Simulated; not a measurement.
One system, several functionals: LiH (rock salt), {111} plane, cut in the gap of 1.16 Å between H and Li layers, slip along 1/2<112>

Plane waves (420 eV; r2SCAN 500 eV), PAW. Every level runs on PBE's geometry and lattice, references too; where a level's own lattice differs, its energies carry a bias. One fault in a tilted cell, atoms relaxed along the normal alone, height held. The relaxation kept the symmetry of its start, so a lower minimum of less symmetry isn't excluded. Γ-centred 11×11×2 mesh, Fermi-Dirac smearing of 0.05 eV. Scalar-relativistic, no spin-orbit coupling.

```json
[
 {"level": "LDA", "highest fault energy of the shifts 1/6, 1/3, 1/2 and 2/3 (J/m²)": "0.81", "pressure of the bulk reference at PBE's lattice (GPa)": "-2.7", "cost of a single point against PBEsol's (rough)": "0.9"},
 {"level": "PBEsol", "highest fault energy of the shifts 1/6, 1/3, 1/2 and 2/3 (J/m²)": "0.89", "pressure of the bulk reference at PBE's lattice (GPa)": "-0.7", "cost of a single point against PBEsol's (rough)": "1"},
 {"level": "PBE", "highest fault energy of the shifts 1/6, 1/3, 1/2 and 2/3 (J/m²)": "0.84", "pressure of the bulk reference at PBE's lattice (GPa)": "0.0", "cost of a single point against PBEsol's (rough)": "like PBEsol"},
 {"level": "r2SCAN", "highest fault energy of the shifts 1/6, 1/3, 1/2 and 2/3 (J/m²)": "0.90", "pressure of the bulk reference at PBE's lattice (GPa)": "0.0", "cost of a single point against PBEsol's (rough)": "2"}
]
```
